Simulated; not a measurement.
Start of a relaxation of wurtzite ZnO (0 0 1) on wurtzite GaN (0 0 1) (film strained to the substrate, started from cuts of the bulks and a machine-learned relaxation; slabs Ga6N6 and Zn6O6, both stoichiometric and stacked periodically without vacuum), prepared with a machine-learned potential:

```xyz
24
Lattice="3.2185 0.0000 0.0174 1.6092 2.7873 -0.0795 1.1066 -1.6940 31.9465" Properties=species:S:1:pos:R:3 pbc="T T T"
Ga     3.7149     1.4600     1.6921
Ga     2.0273     0.6241     4.3090
N      3.6446     1.5339     3.6940
N      2.1142     0.5115     1.1246
Ga     3.5751     1.6608     6.8900
Ga     1.9259     0.8315     9.5070
N      3.5398     1.7419     8.8760
N      1.9723     0.7111     6.3022
Ga     3.5268     1.8320    12.0871
Ga     1.9387     0.9569    14.6798
N      3.5477     1.8716    14.0988
N      1.9187     0.8857    11.4994
Zn     3.6314     0.0751    17.4595
Zn     2.1166     1.1013    20.1299
O      3.7265     0.1481    19.4066
O      2.0200     0.9848    16.6417
Zn     3.8300     0.3202    22.8760
Zn     2.2298     1.3539    25.5383
O      3.8386     0.4000    24.8413
O      2.2218     1.2243    22.0845
Zn     3.6768     0.5190    28.2810
Zn     4.9946     1.5490    30.9822
O      3.4024     0.5917    30.2412
O      5.2871     1.4272    27.5237
```

Calculation: PBE (plane waves to 420 eV, PAW). Scalar-relativistic, without spin–orbit coupling; the runs are not spin-polarised. Its k-point mesh 8×8×1, Fermi–Dirac width 0.05 eV.

Held fixed: cell quantities a, b, gamma; free forces relaxed under 0.04 eV/Å.

### Question
What does it relax into, and how much energy is released?

### Answer
The energy falls by 0.107 eV, and the end has space group Cm. It is almost the threefold P3m1 of wurtzite layers stacked in line: the in-plane cell, held fixed, is slightly off hexagonal, and a trace of shear remains.

```xyz
24
Lattice="3.2184 0.0005 0.0329 1.6092 2.7874 -0.0752 1.2601 -1.7303 32.0510" Properties=species:S:1:pos:R:3 pbc="T T T"
Ga     3.8682     1.4552     1.6955
Ga     2.2325     0.6119     4.3247
N      3.8479     1.5222     3.7211
N      2.2650     0.5062     1.1223
Ga     3.8146     1.6276     6.9239
Ga     2.1773     0.7843     9.5512
N      3.7928     1.6945     8.9458
N      2.2115     0.6784     6.3471
Ga     3.7575     1.8004    12.1512
Ga     2.1190     0.9571    14.7657
N      3.7344     1.8678    14.1762
N      2.1545     0.8512    11.5735
Zn     3.6960     0.1184    17.5399
Zn     2.0588     1.1376    20.2027
O      3.6760     0.1828    19.4784
O      2.0961     1.0218    16.7099
Zn     3.6363     0.2970    22.9581
Zn     1.9957     1.3159    25.6191
O      3.6124     0.3617    24.9046
O      2.0348     1.2011    22.1470
Zn     3.5750     0.4767    28.3762
Zn     5.1544     1.4970    31.0950
O      3.5528     0.5417    30.3254
O      5.1920     1.3813    27.6005
```
